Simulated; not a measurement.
Here is the system:

End structure of Cu on the 1x1 (111) surface of fcc Au (the real clean face reconstructs), one in a 1x1 cell, started at the site 'bridge Au-Au (span 2.9 Å)':

```xyz
5
Lattice="2.9396 0.0000 0.0000 -1.4698 2.5458 0.0000 0.0000 0.0000 26.5000" Properties=species:S:1:pos:R:3 pbc="T T T"
Au     0.0000     1.6972     9.6496
Au     1.4698     0.8486    12.0651
Au    -0.0089    -0.0051    14.4532
Au    -0.0060     1.6937    16.8500
Cu     1.4635     0.8449    18.8831
```

Set-up: 5 atoms, 7.2 Å thick at the start under the adsorbate (thin: gaps and levels are the slab's own); mesh 12x12x1; 0.1 eV smearing; dipole correction on; 2 atoms held, the rest relaxed; symmetry of the start imposed; no spin, no spin-orbit, no U, no dispersion correction. At the end it is bonded to 3 Au. In PBE it is, or lies within 0.03 eV of, the lowest of the starts that converged.

A negative adsorption energy means that the adsorbate is more stable on the surface than in its reference.

### Question
Predict the adsorption energy against an atom of fcc Cu from PBE.

### Answer
0.46 eV

### Question
What is the computed change of the step from the bottom to the top vacuum level, against the clean slab (PBE)?

### Answer
-0.71 eV

### Question
Give the change of the work function at the level PBE.

### Answer
-0.62 eV

### Question
Give the work function of the top face at the level PBE.

### Answer
4.51 eV
